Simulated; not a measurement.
Step 3 of the relaxation of Si interstitial in CoSi (P2_13), charge 0: positions (Å) and forces (eV/Å). Level of theory: PBE, PAW (plane waves to 420 eV). 4×4×4 shifted k-points, no spin polarisation. The relaxation began from host sites. No random moves were made, so the site's symmetry is held. Other starts of this defect can end lower.

```
65
Lattice="8.8608 0.0000 0.0000 0.0000 8.8608 0.0000 0.0000 0.0000 8.8608" Properties=species:S:1:pos:R:3:forces:R:3 pbc="T T T"
Co     0.7046     0.7046     0.7046    0.2715    0.2715    0.2715
Co     1.4592     3.9345     2.8979    0.1694    0.4392    0.3583
Co     2.8979     1.4592     3.9345    0.3583    0.1694    0.4392
Co     3.9345     2.8979     1.4592    0.4392    0.3583    0.1694
Si     0.3906     1.3786     3.1116   -0.7408   -0.5069    0.3701
Si     1.3786     3.1116     0.3906   -0.5069    0.3701   -0.7408
Si     3.1116     0.3906     1.3786    0.3701   -0.7408   -0.5069
Si     3.7405     3.7405     3.7405    0.0016    0.0016    0.0016
Co     0.6362     0.6116     5.1554    0.0611   -0.0006    0.1724
Co     1.5595     3.8249     7.2326    0.0052    0.1476   -0.3828
Co     2.8858     1.5791     8.2162    0.0379   -0.0427    0.2255
Co     3.7793     2.8529     5.9853    0.0112    0.0862   -0.0115
Si     0.6965     1.5185     7.3441   -0.0501   -0.1316   -0.0662
Si     1.5062     2.9048     5.1550    0.0646   -0.0380   -0.2076
Si     2.9303     0.6596     6.0355    0.0539    0.0182    0.0597
Si     3.7540     3.7661     8.1055    0.0619   -0.0196    0.0395
Co     0.6116     5.1554     0.6362   -0.0006    0.1724    0.0611
Co     1.5791     8.2162     2.8858   -0.0427    0.2255    0.0379
Co     2.8529     5.9853     3.7793    0.0862   -0.0115    0.0112
Co     3.8249     7.2326     1.5595    0.1476   -0.3828    0.0052
Si     0.6596     6.0355     2.9303    0.0182    0.0597    0.0539
Si     1.5185     7.3441     0.6965   -0.1316   -0.0662   -0.0501
Si     2.9048     5.1550     1.5062   -0.0380   -0.2076    0.0646
Si     3.7661     8.1055     3.7540   -0.0196    0.0395    0.0619
Co     0.6297     5.0804     5.0750   -0.0721    0.1196    0.1107
Co     1.5757     8.2107     7.3191   -0.0470   -0.0643    0.1273
Co     2.8603     6.0081     8.2044    0.0383   -0.0099   -0.0288
Co     3.7929     7.2779     6.0000   -0.0302   -0.0171    0.0020
Si     0.6893     5.9762     7.3280   -0.0066    0.0781   -0.0622
Si     1.5274     7.3278     5.1475    0.0408   -0.0013   -0.0118
Si     2.9158     5.1342     5.9359    0.0143   -0.0016   -0.0488
Si     3.7733     8.1423     8.1380    0.1784   -0.1663   -0.2575
Co     5.1554     0.6362     0.6116    0.1724    0.0611   -0.0006
Co     5.9853     3.7793     2.8529   -0.0115    0.0112    0.0862
Co     7.2326     1.5595     3.8249   -0.3828    0.0052    0.1476
Co     8.2162     2.8858     1.5791    0.2255    0.0379   -0.0427
Si     5.1550     1.5062     2.9048   -0.2076    0.0646   -0.0380
Si     6.0355     2.9303     0.6596    0.0597    0.0539    0.0182
Si     7.3441     0.6965     1.5185   -0.0662   -0.0501   -0.1316
Si     8.1055     3.7540     3.7661    0.0395    0.0619   -0.0196
Co     5.0750     0.6297     5.0804    0.1107   -0.0721    0.1196
Co     6.0000     3.7929     7.2779    0.0020   -0.0302   -0.0171
Co     7.3191     1.5757     8.2107    0.1273   -0.0470   -0.0643
Co     8.2044     2.8603     6.0081   -0.0288    0.0383   -0.0099
Si     5.1475     1.5274     7.3278   -0.0118    0.0408   -0.0013
Si     5.9359     2.9158     5.1342   -0.0488    0.0143   -0.0016
Si     7.3280     0.6893     5.9762   -0.0622   -0.0066    0.0781
Si     8.1380     3.7733     8.1423   -0.2575    0.1784   -0.1663
Co     5.0804     5.0750     0.6297    0.1196    0.1107   -0.0721
Co     6.0081     8.2044     2.8603   -0.0099   -0.0288    0.0383
Co     7.2779     6.0000     3.7929   -0.0171    0.0020   -0.0302
Co     8.2107     7.3191     1.5757   -0.0643    0.1273   -0.0470
Si     5.1342     5.9359     2.9158   -0.0016   -0.0488    0.0143
Si     5.9762     7.3280     0.6893    0.0781   -0.0622   -0.0066
Si     7.3278     5.1475     1.5274   -0.0013   -0.0118    0.0408
Si     8.1423     8.1380     3.7733   -0.1663   -0.2575    0.1784
Co     5.0763     5.0763     5.0763    0.0555    0.0555    0.0555
Co     6.0151     8.2111     7.2952   -0.0331   -0.0663    0.0271
Co     7.2952     6.0151     8.2111    0.0271   -0.0331   -0.0663
Co     8.2111     7.2952     6.0151   -0.0663    0.0271   -0.0331
Si     5.1347     5.9534     7.3338    0.0153    0.0008    0.0017
Si     5.9534     7.3338     5.1347    0.0008    0.0017    0.0153
Si     7.3338     5.1347     5.9534    0.0017    0.0153    0.0008
Si     8.1840     8.1840     8.1840    0.0201    0.0201    0.0201
Si     2.1349     2.1349     2.1349   -0.3625   -0.3625   -0.3625
```

The cell's energy here lies 0.68 eV above the relaxed end, reached after 9 steps.
